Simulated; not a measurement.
Electronic density of states of amorphous Al28O42C, density 3.09 g/cm³, on a 2×2×2 Γ-centred mesh with a Gaussian width of 0.1 eV; energies count from the Fermi level, whose place inside the gap is arbitrary. Cell and mesh are small, so fine structure isn't converged. Computed with PBE, scalar-relativistic without spin-orbit coupling (plane waves to 420 eV, PAW). Sampling: a 2×2×2 Γ-centred mesh; Fermi-Dirac width 0.02 eV; no spin polarisation. At PBE the levels at the filled edge of the gap are localised (band-tail or defect states), and the nearest spread-out levels lie 4.5 eV apart at the zone centre.

It comes from a melt-quench run on a machine-learned potential (CHGNet), relaxed afterwards by DFT. O atoms were pushed apart under 1.9 Å during the dynamics, to hinder bonds among them. The hot cell started wider than the set density and was brought back towards it in steps. It is the lowest in DFT energy of 2 quenches. It is a model cell: composition and starting density were chosen by hand, and all elements were melted together. No dispersion term was used. Its density started from a set value of 3.09 and ended at 3.09 g/cm³. The quench (nominally 340 K/ps over its main leg) was far faster than any real one, so the model tends to hold more defects than a real film. One small periodic cell is one sample of the glass; other quenches scatter about these values. The volume was held where the preparation left it, at a PBE pressure of 2.0 GPa. Stress components on the final sampling reach 2.4 GPa. On a 2×2×2 Γ-centred mesh force components of up to 0.32 eV/Å stay, since the relaxation ran on the zone centre alone.

(E - EF (eV), states/(eV atom)): (-12.00, 0.00); (-11.90, 0.00); (-11.80, 0.00); (-11.70, 0.00); (-11.60, 0.00); (-11.50, 0.00); (-11.40, 0.00); (-11.30, 0.02); (-11.20, 0.12); (-11.10, 0.11); (-11.00, 0.02); (-10.90, 0.00); (-10.80, 0.00); (-10.70, 0.00); (-10.60, 0.00); (-10.50, 0.00); (-10.40, 0.00); (-10.30, 0.00); (-10.20, 0.00); (-10.10, 0.01); (-10.00, 0.08); (-9.90, 0.18); (-9.80, 0.22); (-9.70, 0.22); (-9.60, 0.27); (-9.50, 0.33); (-9.40, 0.37); (-9.30, 0.39); (-9.20, 0.38); (-9.10, 0.36); (-9.00, 0.39); (-8.90, 0.44); (-8.80, 0.40); (-8.70, 0.41); (-8.60, 0.42); (-8.50, 0.40); (-8.40, 0.43); (-8.30, 0.42); (-8.20, 0.40); (-8.10, 0.46); (-8.00, 0.45); (-7.90, 0.49); (-7.80, 0.52); (-7.70, 0.54); (-7.60, 0.53); (-7.50, 0.57); (-7.40, 0.59); (-7.30, 0.52); (-7.20, 0.50); (-7.10, 0.53); (-7.00, 0.51); (-6.90, 0.52); (-6.80, 0.56); (-6.70, 0.60); (-6.60, 0.64); (-6.50, 0.58); (-6.40, 0.58); (-6.30, 0.65); (-6.20, 0.64); (-6.10, 0.66); (-6.00, 0.65); (-5.90, 0.63); (-5.80, 0.62); (-5.70, 0.64); (-5.60, 0.67); (-5.50, 0.70); (-5.40, 0.70); (-5.30, 0.70); (-5.20, 0.65); (-5.10, 0.62); (-5.00, 0.63); (-4.90, 0.70); (-4.80, 0.76); (-4.70, 0.71); (-4.60, 0.68); (-4.50, 0.65); (-4.40, 0.63); (-4.30, 0.56); (-4.20, 0.53); (-4.10, 0.55); (-4.00, 0.58); (-3.90, 0.62); (-3.80, 0.61); (-3.70, 0.51); (-3.60, 0.35); (-3.50, 0.24); (-3.40, 0.23); (-3.30, 0.19); (-3.20, 0.22); (-3.10, 0.20); (-3.00, 0.15); (-2.90, 0.14); (-2.80, 0.04); (-2.70, 0.00); (-2.60, 0.00); (-2.50, 0.04); (-2.40, 0.12); (-2.30, 0.10); (-2.20, 0.02); (-2.10, 0.00); (-2.00, 0.00); (-1.90, 0.00); (-1.80, 0.00); (-1.70, 0.00); (-1.60, 0.00); (-1.50, 0.00); (-1.40, 0.00); (-1.30, 0.00); (-1.20, 0.01); (-1.10, 0.04); (-1.00, 0.09); (-0.90, 0.11); (-0.80, 0.03); (-0.70, 0.00); (-0.60, 0.00); (-0.50, 0.00); (-0.40, 0.00); (-0.30, 0.00); (-0.20, 0.00); (-0.10, 0.00); (0.00, 0.00); (0.10, 0.00); (0.20, 0.00); (0.30, 0.00); (0.40, 0.00); (0.50, 0.00); (0.60, 0.00); (0.70, 0.00); (0.80, 0.01); (0.90, 0.02); (1.00, 0.00); (1.10, 0.01); (1.20, 0.03); (1.30, 0.05); (1.40, 0.02); (1.50, 0.02); (1.60, 0.07); (1.70, 0.17); (1.80, 0.17); (1.90, 0.12); (2.00, 0.09); (2.10, 0.04); (2.20, 0.04); (2.30, 0.06); (2.40, 0.08); (2.50, 0.09); (2.60, 0.09); (2.70, 0.10); (2.80, 0.12); (2.90, 0.17); (3.00, 0.16); (3.10, 0.15); (3.20, 0.15); (3.30, 0.14); (3.40, 0.16); (3.50, 0.18); (3.60, 0.24); (3.70, 0.30); (3.80, 0.25); (3.90, 0.24); (4.00, 0.34); (4.10, 0.39); (4.20, 0.37); (4.30, 0.36); (4.40, 0.36); (4.50, 0.31); (4.60, 0.29); (4.70, 0.30); (4.80, 0.31); (4.90, 0.32); (5.00, 0.32)

The level gap on this mesh is 1.75 eV; the broadening fills part of it in the curve.
